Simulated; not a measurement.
Take KNbO₃ in the cubic perovskite structure (space group Pm-3m, No. 221) as the base.

```xyz
5
Lattice="3.9865 0.0000 0.0000 0.0000 3.9865 0.0000 0.0000 0.0000 3.9865" Properties=species:S:1:pos:R:3 pbc="T T T"
K      0.0000     0.0000     0.0000
Nb     1.9932     1.9932     1.9932
O      0.0000     1.9932     1.9932
O      1.9932     1.9932     0.0000
O      1.9932     0.0000     1.9932
```

Cartesian axes are those of the cell as printed.

All numbers come from PBEsol, without spin-orbit coupling.

Base values:

| Property | Value |
|---|---|
| Smallest direct gap | 2.18 eV |
| Band gap | 1.53 eV |

Perturbation: a pure shear with ε_xy = ε_yx = 0.0079; the atoms relax in the strained cell.

**Question.** What happens to the smallest direct gap, energy relative to the base, band gap and stress?

**Answer.** The smallest direct gap drops by 0.05 eV, from 2.18 eV to 2.13 eV; the energy goes up by 1.0 meV/atom; the band gap shrinks by 0.025 eV to 1.50 eV; the stress (xx, yy, zz, yz, xz, xy; compression positive) comes out as (0.01, 0.01, 0.00, 0.00, 0.00, -1.49) GPa.

No phonon test of stability was made. Many cubic perovskites are stable only at high temperature; tilts and polar distortions were not tested. This is not the structure that KNbO3 has at room temperature and ambient pressure.
